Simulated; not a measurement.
A junction of AlN and GaN (zinc blende or diamond type) with the (001) plane, the lattice of AlN, plain interfaces has a valence offset of +0.98 eV and a conduction offset of -0.67 eV (GaN less AlN; cell of 6/6 layers).

Plane-wave PAW runs of the program at 420 eV without spin–orbit coupling: superlattices relaxed at PBE give the line-up of the potential, and HSE06 the edges of the strained bulks, on coarser meshes and at the points of PBE's edges. Conduction edges are the lowest valleys, and lattices are PBE's, which mostly lie over measured ones. Materials are held in the type named, stable or not, and perovskites are cubic and untilted by symmetry.

The pair is picked from cases where an offset moves by 0.05 eV or more; larger jumps than 0.2 eV per 1 % of strain, or 0.6 eV, are left out as doubtful line-ups.

How do they change on going to the lattice of SiC, all else kept?

The valence offset stays within 0.05 eV, at +1.00 eV, and the conduction offset moves by +0.06 eV to -0.61 eV.
